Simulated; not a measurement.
System: TeO₂ (P4₁2₁2, No. 92). Method: PBEsol (plane waves, PAW).

Settings: plane-wave cutoff 520 eV, 8×8×6 k mesh (along the axes of the cell as run), Fermi–Dirac smearing 0.01 eV, scalar-relativistic PAW data made under PBE.

Cell (relaxed at this level):

```yaml
crystal:
  lattice:
    - [4.83772, 0.00000, 0.00000]
    - [0.00000, 4.83772, 0.00000]
    - [0.00000, 0.00000, 7.46939]
  atoms:
    - { symbol: Te, position: [0.52060, 0.47940, 0.75000] }
    - { symbol: Te, position: [0.97940, 0.97940, 0.50000] }
    - { symbol: Te, position: [0.47940, 0.52060, 0.25000] }
    - { symbol: Te, position: [0.02060, 0.02060, 0.00000] }
    - { symbol: O, position: [0.25032, 0.14166, 0.80717] }
    - { symbol: O, position: [0.35834, 0.75032, 0.05717] }
    - { symbol: O, position: [0.74968, 0.85834, 0.30717] }
    - { symbol: O, position: [0.64166, 0.24968, 0.55717] }
    - { symbol: O, position: [0.75032, 0.35834, 0.94283] }
    - { symbol: O, position: [0.85834, 0.74968, 0.69283] }
    - { symbol: O, position: [0.24968, 0.64166, 0.44283] }
    - { symbol: O, position: [0.14166, 0.25032, 0.19283] }
```

Predict the band gap, smallest direct gap on the k points sampled and direct gap at Γ.


- band gap = 2.86 eV
- smallest direct gap on the k points sampled = 2.96 eV
- direct gap at Γ = 3.49 eV

Spin–orbit coupling is not included.

The computed numbers hold no vibrational or temperature effects.

Computing time: about 6 core-minutes (a rough figure).
